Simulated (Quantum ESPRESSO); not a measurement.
## Habitual settings against a tight run: NbN (Fm-3m, 2 atoms in the cell)

Self-consistent single point.

```
CELL_PARAMETERS angstrom
     -2.22623     0.00000     2.22623
      0.00000     2.22623     2.22623
     -2.22623     2.22623     0.00000
ATOMIC_POSITIONS crystal
  Nb 0.50000 0.50000 0.50000
  N  0.00000 0.00000 0.00000
```

Computed with PBEsol, GBRV 1.5 ultrasoft (PBESOL) pseudopotentials (plane waves; Quantum ESPRESSO).

Base settings: ecutwfc = 40 Ry; ecutrho = 320 Ry; occupations = smearing; smearing = gaussian; degauss = 0.019992 Ry; potentials = {Nb: nb_pbesol_v1.uspp.F.UPF, N: n_pbesol_v1.2.uspp.F.UPF}; K_POINTS = automatic 10 10 10 0 0 0; conv_thr = 1e-09 Ry.

Tight run (finer mesh or higher cutoff; not a proven limit): ecutwfc: 40 Ry → 56 Ry; ecutrho: 320 Ry → 448 Ry; conv_thr: 1e-09 Ry → 7.3e-11 Ry; K_POINTS: automatic 10 10 10 0 0 0 → automatic 14 14 14 0 0 0. It gave Fermi level (on the code's own zero) 19.70 eV; pressure -14.89 GPa.

Quick runs, as changes from the base:
- A: the base itself
- B: ecutwfc: 40 Ry → 28 Ry; ecutrho: 320 Ry → 224 Ry; degauss: 0.019992 Ry → 0.036749 Ry; pseudopotentials: {Nb: nb_pbesol_v1.uspp.F.UPF, N: n_pbesol_v1.2.uspp.F.UPF} → {Nb: nb_lda_v1.uspp.F.UPF, N: n_lda_v1.2.uspp.F.UPF}; K_POINTS: automatic 10 10 10 0 0 0 → automatic 4 4 4 0 0 0 [LDA (PZ)]
- C: ecutwfc: 40 Ry → 24 Ry; ecutrho: 320 Ry → 192 Ry; conv_thr: 1e-09 Ry → 7.3e-06 Ry; K_POINTS: automatic 10 10 10 0 0 0 → automatic 6 6 6 0 0 0
- D: conv_thr: 1e-09 Ry → 7.3e-06 Ry; K_POINTS: automatic 10 10 10 0 0 0 → automatic 4 4 4 1 1 1
- E: ecutwfc: 40 Ry → 20 Ry; ecutrho: 320 Ry → 160 Ry; smearing: gaussian → fermi-dirac; K_POINTS: automatic 10 10 10 0 0 0 → automatic 4 4 4 0 0 0
- F: ecutwfc: 40 Ry → 32 Ry; ecutrho: 320 Ry → 256 Ry; conv_thr: 1e-09 Ry → 7.3e-05 Ry; K_POINTS: automatic 10 10 10 0 0 0 → automatic 2 2 2 0 0 0

Energies are extrapolated to zero smearing width, which holds to low order in the width alone (under cold and Methfessel-Paxton smearing the free energy itself is taken).

Dashes: energy of B, another energy zero; pressure of C, D, F, not trusted under this conv_thr with d or f elements.

† marks runs with another functional, U, potentials or spin treatment: their distance from the tight run is not a convergence error alone.

The count of work is k-points × plane waves × bands × iterations; it is no time. 

The starting cell comes from a database of computed structures (which also holds hypothetical and non-ambient phases and stackings), without a prior relaxation at this level. Spin polarisation is off. In the base run, with a pressure of about -15 GPa the cell is away from its equilibrium volume at this level.

```
run  energy less tight (meV/atom)  pressure less tight (GPa)  count of work / tight
---  ----------------------------  -------------------------  ---------------------
A                             3.7                      -0.10                   0.33
B†                              –                     -13.97                  0.018
C                           410.9                          –                  0.019
D                            -0.2                          –                  0.037
E                          1047.8                     -43.41                 0.0096
F                            28.4                          –                 0.0040
```

Among the runs at the tight run's level, the energy misses run from 0.2 to 1047.8 meV/atom.
